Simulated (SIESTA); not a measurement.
# Converging the k-point mesh: ZnS (P3m1, 4 atoms in the cell)

```
CELL_PARAMETERS angstrom
      1.90045    -3.29168     0.00000
      1.90045     3.29168     0.00000
      0.00000     0.00000     6.22870
ATOMIC_POSITIONS crystal
  Zn 0.66667 0.33333 0.50803
  Zn 0.33333 0.66667 0.00000
  S  0.66667 0.33333 0.87500
  S  0.33333 0.66667 0.37500
```

Method of the run: GGA PBEsol, numerical atomic orbitals DZP, PseudoDojo PBEsol standard norm-conserving potentials (rewritten from UPF to PSML) (SIESTA 5.4.2).

Base settings: XC.functional = GGA; XC.authors = PBEsol; potentials = PseudoDojo PBEsol standard; PAO.BasisSize = DZP; PAO.EnergyShift = 0.01 Ry; MeshCutoff = 300 Ry; kgrid.MonkhorstPack = 7 7 3; OccupationFunction = FD; ElectronicTemperature = 0.02 eV; MaxSCFIterations = 150.

The second cell is the first with its lattice scaled by 0.98.

Only quantities that move along the ladder and can be compared are tabulated.

Core times come from one kind of shared machine, to one figure; runs under 30 s give none.

The starting cell has typed, rounded lattice constants, without a prior relaxation at this level. Its lattice was rescaled by up to half a per cent. One atom was moved a little off its site on purpose. Values carry the incompleteness of an atom-centred basis.

```csv
kgrid.MonkhorstPack,free energy less the last step's (meV/atom),energy of the compressed cell less the first (meV/atom),pressure (GPa),largest difference of a force vector from the last step's (eV/Å),gap on the mesh (eV),core time / last (rough)
2 2 1,263.62,19.50,-0.18,0.173,2.478,–
3 3 2,55.86,5.77,-1.94,0.040,2.534,–
4 4 2,11.83,1.92,-2.46,0.013,2.550,–
4 4 3,11.82,2.46,-2.39,0.011,2.549,–
5 5 3,3.17,1.30,-2.53,0.003,2.554,–
6 6 3,1.14,1.01,-2.57,0.001,2.555,–
6 6 4,0.71,0.97,-2.57,0.001,2.555,–
7 7 3,0.63,0.94,-2.58,0.001,2.556,–
7 7 4,0.20,0.90,-2.58,0.000,2.556,–
8 8 4,0.07,0.88,-2.59,0.000,2.556,–
9 9 5,0.02,0.88,-2.59,0.000,2.556,–
10 10 5,0.01,0.88,-2.59,0.000,2.556,–
11 11 6,0.00,0.88,-2.59,0.000,2.556,–
12 12 6,0.00,0.88,-2.59,0.000,2.556,–
13 13 7,0.00,0.88,-2.59,0.000,2.556,–
14 14 8,0.00,0.88,-2.59,0.000,2.556,0.3
16 16 9,0.00,0.88,-2.59,0.000,2.556,0.4
18 18 10,0.00,0.88,-2.59,0.000,2.556,0.6
19 19 11,0.00,0.88,-2.59,0.000,2.556,0.7
22 22 12,0.00,0.88,-2.59,0.000,2.556,1
```

Coarsest kgrid.MonkhorstPack that holds the energy of the compressed cell less the first within 0.5 meV/atom of the last step, with all finer ones: 5 5 3; the step before is off by 1.6 meV/atom.

Coarsest kgrid.MonkhorstPack that holds the free energy within 2 meV/atom of the last step, with all finer ones: 6 6 3; the step before is off by 3.2 meV/atom.

The energy difference between the two cells stays within 1 meV/atom of the last step's from 5 5 3 on, the total only from 6 6 4 on: much of the error is common to both cells and cancels.

Two neighbours can agree and both be off: 4 4 2 and 4 4 3 differ by 0.01 meV/atom in the free energy, yet lie about 12 meV/atom from the last step.
